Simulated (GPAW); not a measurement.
Band structure of a (001) slab of ZrB2 (cut from a parent of space group no. 191; 6 atoms in the cell).

```xyz
6
Lattice="3.1700 0.0000 0.0000 -1.5850 2.7453 0.0000 0.0000 0.0000 17.2950" Properties=species:S:1:pos:R:3 pbc="T T T"
Zr     0.0000     0.0000     7.7650
Zr     0.0000     0.0000    11.2950
B      1.5850     0.9151     6.0000
B      0.0000     1.8302     6.0000
B      1.5850     0.9151     9.5300
B      0.0000     1.8302     9.5300
```

Computed with PBE, GPAW PAW datasets PBE (gpaw-data 1.0.1) (plane waves; GPAW).

Settings: mode = pw; ecut = 900 eV; xc = PBE; kpts = 10 10 1; mesh shift (steps) = 0 0 0; occupations.name = fermi-dirac; occupations.width = 0.1 eV; nbands = -12; symmetry.symmorphic = false; symmetry.tolerance = 0.0005; maxiter = 100; bandpath_npoints = 40.

The starting cell has typed, rounded lattice constants, without a prior relaxation at this level. The slab is cut from that crystal, and its faces are unrelaxed. Spin polarisation is off, though cut faces can carry moments; the slab shows no gap. The two faces of this cut differ, and no dipole correction was used.

Levels in eV from the Fermi level, bands 15 to 22:
| point | 15 | 16 | 17 | 18 | 19 | 20 | 21 | 22 |
|---|---|---|---|---|---|---|---|---|
| Γ | -0.87 | -0.18 | 0.00 | 0.00 | 1.29 | 1.41 | 1.41 | 1.84 |
| M | -2.81 | -2.04 | -1.65 | -0.02 | 0.81 | 2.20 | 3.06 | 3.53 |
| K | -2.28 | -2.28 | 0.05 | 0.05 | 0.40 | 0.40 | 2.92 | 3.81 |

Bands cross the Fermi level along this path, so the cell is metallic at this level.
